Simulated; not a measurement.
Surface: Si(100) 2x1 dimer surface, one row of 4 dimers, 5 layers, bottom layer H-capped and fixed, every top atom capped by H; cell 7.7 x 15.3 Å; two neighbouring H replaced by SH; about 5 Å thick over the host's atoms, 24 atoms held; the lower dihydride is canted and the layers over it are shifted sideways by a few tenths of an Å, alike in all states. These are PBE-D3(BJ) (plane waves to 420 eV, PAW) values and carry that method's errors. k mesh 2 x 1 x 1. The slab states were run without spin polarisation. Slab thickness, cell and mesh are as stated and are not converged limits. Electronic energies at 0 K: ends relaxed, saddle points by climbing-image NEB or a search from the band's top, no zero-point energy. The saddle order is not shown. The ends were relaxed from one prepared geometry each.

Consider this step: the surface fragment of TMG exchanges a second ligand with a neighbouring S-H group, starting from the surface left by an earlier step (TMG exchanges a ligand with a surface S-H group and alkane forms), after CH4 has left.

Start:

```csv
atom,x (Å),y (Å),z (Å)
Si(32),1.694,8.331,7.551
S(62),-3.050,8.657,9.726
S(64),0.914,8.724,9.581
H(65),1.911,8.073,10.242
Ga(a0),-1.204,7.567,10.610
C(a5),-0.950,5.678,10.159
H(a6),-0.949,5.505,9.078
H(a7),0.003,5.327,10.574
H(a8),-1.765,5.094,10.603
C(a9),-0.952,8.411,12.379
H(a10),-0.942,9.504,12.296
H(a11),-1.781,8.119,13.037
H(a12),-0.011,8.079,12.837
```

End:

```csv
atom,x (Å),y (Å),z (Å)
Si(32),1.654,8.324,7.632
S(62),-2.914,8.502,9.674
S(64),1.009,8.494,9.678
H(65),-0.031,7.776,12.740
Ga(a0),-0.955,7.385,9.770
C(a5),-0.959,5.534,10.419
H(a6),-0.951,4.832,9.580
H(a7),-0.060,5.374,11.025
H(a8),-1.866,5.372,11.012
C(a9),-0.944,8.359,12.909
H(a10),-0.950,9.240,12.257
H(a11),-1.830,7.744,12.715
H(a12),-0.965,8.692,13.953
```

Give the geometry at the top of the path.


```csv
atom,x (Å),y (Å),z (Å)
Si(32),1.62,8.34,7.57
S(62),-3.28,8.47,9.82
S(64),0.52,8.99,9.34
H(65),0.34,8.37,10.78
Ga(a0),-1.25,7.52,10.15
C(a5),-0.90,5.61,9.99
H(a6),-0.94,5.25,8.96
H(a7),0.09,5.40,10.41
H(a8),-1.66,5.07,10.57
C(a9),-0.50,8.13,12.07
H(a10),-0.62,9.19,12.33
H(a11),-1.31,7.57,12.58
H(a12),0.43,7.74,12.49
```
It lies 1.20 eV over the start.

Here TMG is trimethylgallium.
